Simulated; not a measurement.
Consider SiC in the zinc blende structure (space group F-43m, No. 216; a = 4.380 Å). Axes: x, y, z lie along the cube axes.

Method: PBE (plane waves to 420 eV, PAW, spin-orbit coupling left out), earlier PAW set.

For the base:

The shortest interatomic distance comes out as 1.896 Å and the valley order is X along ⟨100⟩ 1.37 eV.

Perturbation: biaxial strain +1.04 %, plane normal [001], relaxed out of plane (Cartesian); in-plane vectors clamped, the third vector and the atoms free.

Task: How does this affect the energy relative to the base, shortest interatomic distance and valley order?

Result: The energy goes up by 3.0 meV/atom; the shortest interatomic distance rises by 0.009 Å to 1.905 Å; the valley order (the lowest conduction-band minima on the path, energy above the VBM, named in the base's zone) changes from X along ⟨100⟩ 1.37 eV to X along [001] 1.21 eV; X along [100] 1.36 eV.

The levels and masses belong to the bands next to the band gap. No phonon test of stability was made.

The program is a first-principles code.
